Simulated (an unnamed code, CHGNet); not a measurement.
Equilibrium lattice constant a of spinel CdAl2O4 at several levels of theory

No measured value is used here.

```json
[
 {"level (code)": "CHGNet 0.3.0 (CHGNet)", "value (Å)": "8.469"},
 {"level (code)": "LDA (unnamed code)", "value (Å)": "8.295"},
 {"level (code)": "PBE (unnamed code)", "value (Å)": "8.465"},
 {"level (code)": "r²SCAN (unnamed code)", "value (Å)": "?"}
]
```

Task: What belongs in the gaps?

Result: 
- r²SCAN (unnamed code), value (Å): 8.375

Cutoffs differ between the levels. The unnamed code's density-functional and Hartree–Fock values are scalar-relativistic unless marked +SOC, with PAW data made under PBE.

Machine-learned potentials (CHGNet 0.3.0) are trained on DFT data, which may include these solids.
